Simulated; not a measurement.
Cl on the 1x1 (111) surface of fcc Cu, one in a 2x1 cell, energies for each (11.4 Å²). This is a crowded layer: the cell's short side puts the Cl atoms in rows only 2.6 Å apart, so they repel each other strongly, and the energies and site order don't hold for sparse Cl. The top and hollow rows are too close to rank. Energies are against ½ Cl2(g), without zero-point or thermal terms; each row is named by its start.

Computed with PBE (plane waves to 420 eV, PAW).

Model: 8 Cu atoms and one Cl a cell, the slab 6.2 Å thick at the start under the adsorbate (thin: gaps and levels are the slab's own), 6x12x1 mesh, Fermi-Dirac 0.1 eV, dipole correction, 4 atoms held, the rest relaxed; each run with such symmetry as its start has; no spin, no spin-orbit, no U, no dispersion correction.

A negative adsorption energy means that the adsorbate is more stable on the surface than in its reference. Heights count from the host atoms within 0.3 Å of the top one.

| starting site | E_ads (eV) | height (Å) | nearest host atom (Å) | bonded to | Δ work function (eV) | lateral drift (Å) |
|---|---|---|---|---|---|---|
| top Cu | -0.75 | 2.34 | Cu 2.29 | Cu | 1.02 | 0.0 |
| hollow Cu-Cu-Cu over Cu at depth 2.1 Å | -0.74 | 2.07 | Cu 2.37 | 3 Cu | 0.57 | 0.4 |
| hollow Cu-Cu-Cu over Cu at depth 4.1 Å | -0.74 | 2.06 | Cu 2.37 | 3 Cu | 0.56 | 0.3 |
| bridge Cu-Cu (span 2.6 Å) | -0.65 | 2.21 | Cu 2.49 | 2 Cu | 0.79 | 0.0 |
